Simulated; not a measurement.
# TaS2, point defects

Take a 12-atom supercell of TaS$_{2}$ in the CdI2 type structure (space group P-3m1, No. 164; a = 3.329 Å, c = 5.785 Å; layered, stacked along the Cartesian z axis) at its relaxed geometry as the base.

One neutral defect a cell, atoms relaxed at fixed cell.

Method: DFT with PBE-D3(BJ), PAW potentials and a 420 eV plane-wave cutoff, without spin-orbit coupling.

```csv
variant,largest displacement of a host atom from its site in the perfect cell,pressure
perfect supercell,–,0.0 GPa
Li interstitial (started 2.01 Å from the nearest host atom),?,?
"Li interstitial (started 2.35 Å from the nearest host atom), symmetric start",0.06 Å,2.0 GPa
P on a S site,0.04 Å,0.1 GPa
S on a Ta site (antisite),0.22 Å,2.5 GPa
S vacancy,?,?
```

Question: Complete the table.

Answer: 
- Li interstitial (started 2.01 Å from the nearest host atom), largest displacement of a host atom from its site in the perfect cell: 0.29 Å
- Li interstitial (started 2.01 Å from the nearest host atom), pressure: 4.9 GPa
- S vacancy, largest displacement of a host atom from its site in the perfect cell: 0.08 Å
- S vacancy, pressure: -3.1 GPa

The cell is small, so the values are those of an ordered compound at a high defect concentration; dilute-limit values will differ. Defects with a symmetric start kept the site's symmetry and may sit on a saddle; the others started slightly shaken. The final runs are not spin-polarised. An odd electron count without spin: LiTa4S8, TaS2, Ta4PS7 and TaS3.
